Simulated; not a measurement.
## Migration barriers: As vacancy in NbAs (I4_1md), neutral cell

System: As vacancy in NbAs (I4_1md) (neutral cell). These are PBE, PAW (plane waves to 420 eV) values and carry that method's errors.

Settings: 48 host sites, the relaxed PBE lattice, a 2×2×2 k-point mesh shifted by half a step, smearing 0.10 eV, spin-restricted, no image-charge correction. Static, classical nuclei. Forms of the defect that were not tried may lie lower.

Barriers: single points on a 3×4×3 k-point mesh shifted by half a step at the bands' geometries (they differ from the bands' own by up to 0.07 eV, and are uncertain by about as much).

```
Route                                       Start site over the lowest site run (eV)  Hop (Å)  Forward barrier (eV)  Backward barrier (eV)                                 Neighbours at the start                                Neighbours at the saddle                        Saddle order  Forward, on the band's own sampling (eV)
------------------------------------------  ----------------------------------------  -------  --------------------  ---------------------  ------------------------------------------------------  ------------------------------------------------------  ----------------------------------  ----------------------------------------
a nearby As atom hops onto the vacant site                                      0.00     3.32                  1.96                   1.95  As at 3.39; 2 Nb at 2.61, 2 Nb at 2.64, 2 Nb at 2.65 Å  As at 2.68; 2 Nb at 2.51, 2 Nb at 2.69, 2 Nb at 2.78 Å  not checked, on a symmetry element                                      2.02
```

Paths come from nudged elastic bands with a climbing image.  A band can be held on a symmetry element, so unchecked saddle points there may be too high.

The whole set of runs took around 3 core-hours (rough).
